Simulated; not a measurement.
Step by step: formation energy of the neutral 2 H_i + O_i + 2 V_H + V_O in AlSi5HO12 (P1)

Subject: the formation energy of the neutral 2 H_i + O_i + 2 V_H + V_O in AlSi5HO12 (P1). Reaction: 2 AlSi5HO12 (P1) → cell A.

A: a supercell of 38 sites of AlSi5HO12 (P1) with one empty O site amid 1 Si and 1 Al; two empty H sites amid 1 O; O off the lattice sites (1 Si at 1.59 Å and 1 Al at 1.71 Å); two times H off the lattice sites (1 O at 0.98 Å); the closest two of these centres are 0.4 Å apart, the farthest 5.0 Å; the host is a structure built by hand that this text hasn't matched to a measured one; spin state with PBE: run without spin. No atom is missing or added: the two H sit at other places on framework O, and the O counted as both vacancy and interstitial is a bridging O between Si and Al that has shifted. The energy is thus that of rearranging protons, not of making separate vacancies and interstitials.

Method: PAW, neutral cells at 0 K with nuclei at rest, on structures from PBE. The program runs with its PAW set soft_1. Other levels take these structures. The lattices are those relaxed with PBE, so at other levels the solids can be strained, which adds to the spread. Larger cells are relaxed from a start prepared with the learned potential CHGNet, on a coarser mesh till forces fall under 0.03 eV/Å, which some starts already meet. A dispersion term (D3(BJ), or D4 for r2SCAN) was computed beside these levels and is taken off wherever the name lacks it. Space groups of crystals are read within 0.01 Å. The cell is small for its defects, so this is an ordered compound on the host's lattice rather than an isolated defect.

Total energies of the cells in eV, at zero smearing width. They compare only within one column; the weights balance every element.

```json
[
 {"cell": "A: AlSi5HO12:2 H_i + O_i + 2 V_H + V_O", "atoms": "38", "weight": "+1", "PBE": "-21123.77996", "PBE+D3(BJ)": "-21127.03241"},
 {"cell": "AlSi5HO12 (P1)", "atoms": "38", "weight": "−1", "PBE": "-21124.40028", "PBE+D3(BJ)": "-21127.64928"}
]
```

PBE: (-21123.77996) − (-21124.40028) = 0.620 eV.

PBE+D3(BJ): (-21127.03241) − (-21127.64928) = 0.617 eV.
